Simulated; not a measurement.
Start from ZnCu in the CsCl type structure (space group Pm-3m, No. 221; a = 2.9642 Å; relaxed with 0.1 eV smearing). Axes: x, y, z lie along the cube axes.

Computed with PBE (plane waves to 420 eV, PAW, no SOC).

Before the change:

```
Item                            Result
-----------------------------  -------
Shortest interatomic distance  2.567 Å
```

Modification: biaxial strain +2.08 %, plane normal [111], relaxed out of plane (Cartesian); in-plane vectors clamped, the third vector and the atoms free.

**Question.** Predict the new in-plane stress.

**Answer.** The mean in-plane stress (compression positive) amounts to -4.9 GPa.

**Question.** What does the calculation give for the shortest interatomic distance after the change?

**Answer.** The shortest interatomic distance shrinks by 0.023 Å to 2.544 Å.

**Question.** Predict the new ratio −ε⊥/ε∥.

**Answer.** The ratio −ε⊥/ε∥ comes out as 0.44.

Whether these cells are dynamically stable was not tested. The final runs are not spin-polarised.

The program is an electronic-structure code.
